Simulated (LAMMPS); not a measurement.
Symmetric tilt boundaries about [001] in Si (diamond structure) at 0 K, each the lowest of many starting structures.

Method: classical force field (static), pair style tersoff, file SiC_Erhart-Albe.tersoff (LAMMPS).

```tsv
rotation (°)	energy	Σ	excess volume	plane
22.6	1.09 J/m²	13	0.08 Å	(510)
28.1	1.05 J/m²	17	0.09 Å	(410)
36.9	0.872 J/m²	5	0.14 Å	(310)
41.1	0.981 J/m²	73	0.12 Å	(830)
46.4	0.992 J/m²	29	0.11 Å	(730)
53.1	0.859 J/m²	5	0.12 Å	(210)
67.4	0.901 J/m²	13	0.07 Å	(320)
```

Caution (rows 41.1; 46.4; 67.4): the lowest energy was reached by under three starts, so a lower structure may have been missed.
